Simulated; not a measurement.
SnO2, response to strain

The parent structure is SnO₂ in the rutile structure (space group P4_2/mnm, No. 136; a = 4.8276 Å, c = 3.2381 Å). Axes: x, y, z lie along a, b, c of the conventional cell.

Strains are applied to the cell and any free atomic positions relax.

All numbers come from Kohn–Sham DFT with the PBE functional, run with PAW and 420 eV plane waves, without spin-orbit coupling.

Candidates:
(a) uniaxial strain ε_xx = +3.00 %
(b) uniaxial strain ε_xx = +1.80 %
(c) uniaxial strain ε_xx = +1.20 %

For the base:

```
Item        Value
--------  -------
Band gap  0.68 eV
```

### Question
Order them by band gap, lowest first.

### Answer
(a) uniaxial strain ε_xx = +3.00 % (0.47 eV), (b) uniaxial strain ε_xx = +1.80 % (0.54 eV), (c) uniaxial strain ε_xx = +1.20 % (0.58 eV)

No phonon test of stability was made.
